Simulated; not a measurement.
**A computed series for VPbO3: response to strain**

The parent structure is VPbO₃ (space group P4mm, No. 99; a = 3.752 Å, c = 4.733 Å; ferromagnetic).

Strains are applied to the cell and any free atomic positions relax.

Computed with PBEsol (PAW; 420 eV plane waves; no spin-orbit coupling), earlier PAW set.

Notes on the quantities. energy relative to the base: free energy F.

```tsv
isotropic strain (%)	energy relative to the base (meV/atom)
-5.7	124.2
-1.25	?
-1.13	3.9
0	0.0
0.19	0.1
3.8	36.0
```

Question: Fit ΔE = Aε² + Bε³ (ε in %) to the rows shown and predict the withheld row.

Answer: Least squares on the printed values gives A = 3.02 and B = -0.14 meV/atom (largest residual 0.2 meV/atom); this predicts 5.0 meV/atom, and the run gives 4.8 meV/atom, 0.2 lower.

The magnetic state is the one reached from the starting moments; the real material's order can differ, and small cells can't hold many antiferromagnetic ones. Whether these cells are dynamically stable was not tested. No Hubbard U is applied, and correlation can decide whether such a compound is a metal.
